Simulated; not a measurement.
Output of an unnamed-code run (abridged):

```
WARN output.stress: scf.convergence.dr2_threshold = 1e-7 eV (the SCF's general default) is looser than the 6e-10 eV advised for a printed stress (1e-10 eV for …
WARN output.stress: scf.exx.energy_threshold = 1e-6 eV is looser than the 6e-8 eV advised for a stress under a hybrid functional (1e-8 eV for each atom of the …
WARN dft: RAYON_NUM_THREADS=1 ignored (pool sized by the plan → 1); use --threads N
Pseudopotentials: kind: paw
Pseudopotential: Si, paw, valence charge 4
Pseudopotential: S, paw, valence charge 6
davidson cushion auto → on  (no smearing: the cushion is to keep the highest requested band from converging to the state above it …
Crystal: 6 atoms, lattice volume = 148.797 Å³
Basis set: ecut = 420 eV, 2921 PW (Γ), exchange–correlation on 90×90×90 points (8 copies of the dense FFT grid, shifted against one another)
Bands: 22, of which v1, the nominal top of the filled ones, is band 16 counted from 1 (15 counted from 0)
Symmetry: 8 space group operations
Space group: Ibam (ITA 72), of the structure as read, at distance tolerance 5.3e-5 Å
k-points: 17 of 64
PAW frozen core: Si, regenerated for the run's functional, and the local potential with it
PAW frozen core: S, regenerated for the run's functional, and the local potential with it
Initial density: superposition of atomic densities (chi_scale 0.1, normalization cell, long waves kept (reshape's long-wave potential 0.02 eV rms))
Initial wavefunctions: pseudopotential atomic-orbital guess
Eigensolver: davidson
Functional: x = pbe(κ = 0.804, μ = 0.2195149727645171), c = pbe(β = 0.06672455060314922), warm-up for x = pbe(κ = 0.804, μ = 0.2195149727645171) + 0.25 (exact − pbe) at short range (hse, ω = 0.20786987370883472 Å⁻¹), c = pbe(β = [...]
   [... inner SCF lines left out ...]
SCF 1 stopped early in 5 iterations: F = -4883.666347 eV  dr2 = 6.76e-5
Functional: x = pbe(κ = 0.804, μ = 0.2195149727645171) + 0.25 (exact − pbe) at short range (hse, ω = 0.20786987370883472 Å⁻¹), c = pbe(β = 0.06672455060314922); HSE06 as pw.x's `hse` composes it (authors' and Libxc's form: `xc: wpbeh`)
Exchange kernel: α = 0.2500, screened, ω = 0.2079 Å⁻¹, Wigner–Seitz truncation, v(0) = 1046.5131 eV·Å³, q-mesh 4×4×4, nearest image of the exchange supercell L = 21.82 Å, pair-density grid 24×24×24, without the augmentation charges, whose exchange [...]
SCF 2 stopped early in 6 iterations: F = -4887.068121 eV  dr2 = 2.74e-7
hybrid outer 1: dexx = +1.002e-2 eV, tail = 5.84e-6 eV
Exchange kernel: α = 0.2500, screened, ω = 0.2079 Å⁻¹, Wigner–Seitz truncation, v(0) = 1046.5131 eV·Å³, q-mesh 4×4×4, nearest image of the exchange supercell L = 21.82 Å, pair-density grid 24×24×24, without the augmentation charges, whose exchange [...]
SCF 3 converged in 3 iterations: F = -4887.068064 eV  dr2 = 3.24e-9
hybrid outer 2: dexx = +1.332e-7 eV, tail = 8.29e-9 eV, Δε = 3.87e-4 eV (about 1.64e-5 eV left of the loop's levels), ΔF = 6.89e-4 eV/Å (tail 1.80e-4)
hybrid SCF converged: 2 outer / 9 inner (+5 warm-up), last move |dexx| = 1.33e-7 eV, tail = 8.29e-9 eV
Stability not checked (fock_operator)
Free energy (F): -4887.068064 eV
Frozen-core exchange: fock
Harris-Foulkes:  -4887.068064 eV  (|F-HF|=9.09e-10)
Internal energy: -4887.068064 eV  (E = F + TS)
E sigma→0 (E₀):  -4887.068064 eV
Fermi energy:    2.101835 eV
--- Per-component energies (eV) ---
  E_band       = -126.024702
  E_kinetic    = 514.740420
  E_local      = -916.518844  (includes V_loc(G=0)·N_el)
  E_nonlocal   = 180.847957
  E_hartree    = 301.925427
  E_xc         = -380.751384
  E_vxc        = -347.139355  (∫ρ·V_xc dr)
  E_exx        = -57.718931  (= α·E_x^exact, valence–valence)
  E_paw        = -3493.509593  (= ΣΔE_a)
  E_vpaw       = -46.368101  (= ΣTr[D̂ρ^β])
  E_aug_tail   = 0.000069  (compensation charges beyond the density's cutoff)
  E_ewald      = -1035.591563
  E_core_change = -0.491627  (= ΣΔE_core)
  E_smearing   = -0.000000  (= −TS)
  E_closure    = 0.000004  (closes the sum)
  Σ components = -4887.068064   (vs F -4887.068064, Δ=0.00e0)
--- Forces (eV/Å), atoms counted from 1 ---
  atom   1  Si     0.00000000     0.00000000    -0.00000000
  atom   2  Si    -0.00000000     0.00000000     0.00000000
  atom   3  S     -0.59046365    -0.56850220    -0.00000000
  atom   4  S      0.59046365     0.56850220     0.00000000
  atom   5  S     -0.59046365     0.56850220    -0.00000000
  atom   6  S      0.59046365    -0.56850220     0.00000000
  max |Σ_I F_I| component: 8.67e-19 eV/Å
--- Stress (GPa, compression-positive) ---
        3.816060      -0.000000      -0.000000
       -0.000000       3.808461       0.000000
       -0.000000       0.000000       5.366145
  P = ⅓ Tr σ = 4.3302 GPa (43.302 kbar)
  The stress holds the Pulay correction. Without it, at fixed plane waves, as pw.x and ABINIT print it: P = 4.3062 GPa
--- Band table (eV; the first three rows and the last of 17) ---
  k-point 0: bands = ["-13.8891", "-12.2684", "-11.1647", "-11.0426", "-5.5611", "-4.0899", "-2.8837", "-2.7118", "-2.4590", "-0.6308", "-0.2480", "-0.1381", "0.4613", "0.7961", "1.1478", "1.5761", "6.9577", "7.7524", "8.0660", "8.3834", "9.1309", "9.5010"]
  k-point 1: bands = ["-13.8316", "-12.2734", "-11.2440", "-11.0881", "-5.5657", "-3.9047", "-2.8406", "-2.8106", "-2.5577", "-0.4345", "-0.2870", "-0.0183", "0.4368", "0.7047", "1.0051", "1.7909", "6.9048", "7.9060", "7.9799", "8.1168", "8.9663", "9.3532"]
  k-point 2: bands = ["-13.9432", "-12.2619", "-11.1108", "-10.9764", "-5.5607", "-4.1961", "-2.7749", "-2.7712", "-2.5254", "-0.5785", "-0.2840", "-0.1252", "0.1449", "1.1961", "1.2420", "1.2587", "7.2545", "7.3197", "8.3118", "8.5581", "8.7507", "9.9831"]
  k-point 16: bands = ["-14.0403", "-11.7965", "-11.2517", "-11.1899", "-6.2907", "-3.6346", "-2.8951", "-1.9293", "-1.7454", "-0.5860", "-0.5401", "-0.4210", "0.0294", "0.1270", "0.9076", "2.0286", "6.7924", "7.2915", "7.9716", "8.5933", "8.7921", "9.6476"]
```

The structure:

```
CELL_PARAMETERS angstrom
     -2.82582     4.82697     2.72719
      2.82582    -4.82697     2.72719
      2.82582     4.82697    -2.72719
ATOMIC_POSITIONS crystal
  Si 0.75000 0.75000 0.00000
  Si 0.25000 0.25000 0.00000
  S  0.88475 0.79856 0.68331
  S  0.11525 0.20144 0.31669
  S  0.61525 0.29856 0.91381
  S  0.38475 0.70144 0.08619
```

Q: Reconstruct the input of this run.

A: Other spellings and defaults could give the same log, and not every line can be read from it. The input that was run (DFT, HSE06, plane waves, PAW files made with PBE):

Unnamed-code input:
```yaml
# SiS2
crystal:
  lattice:
    - [-2.825820, 4.826972, 2.727191]
    - [2.825820, -4.826972, 2.727191]
    - [2.825820, 4.826972, -2.727191]
  atoms:
    - { symbol: Si, position: [0.750000, 0.750000, 0.000000] }
    - { symbol: Si, position: [0.250000, 0.250000, 0.000000] }
    - { symbol: S, position: [0.884750, 0.798560, 0.683310] }
    - { symbol: S, position: [0.115250, 0.201440, 0.316690] }
    - { symbol: S, position: [0.615250, 0.298560, 0.913810] }
    - { symbol: S, position: [0.384750, 0.701440, 0.086190] }
basis:
  ecutwfc: 420.0 eV
kpoints:
  mp_grid: { grid: [4, 4, 4], shift: [0.5, 0.5, 0.5] }
hamiltonian:
  xc: hse06
  pseudopotentials: { paw: { folder: ./paw }, kind: paw }
scf:
  occupations: { method: fixed }
output:
  forces: true
  eigenvalues: true
  stress: true
```

The starting cell comes from a database of computed structures (which also holds hypothetical and non-ambient phases and stackings), without a prior relaxation at this level. Its lattice was rescaled by a random factor within 2.5 % of one. With a pressure of about 4 GPa the cell is away from its equilibrium volume at this level. The unnamed code's pressure includes its estimate of the finite-basis (Pulay) stress. The shifted mesh does not hold Γ, so a gap read on it misses any band edge there.

The unnamed code is an electronic-structure program.
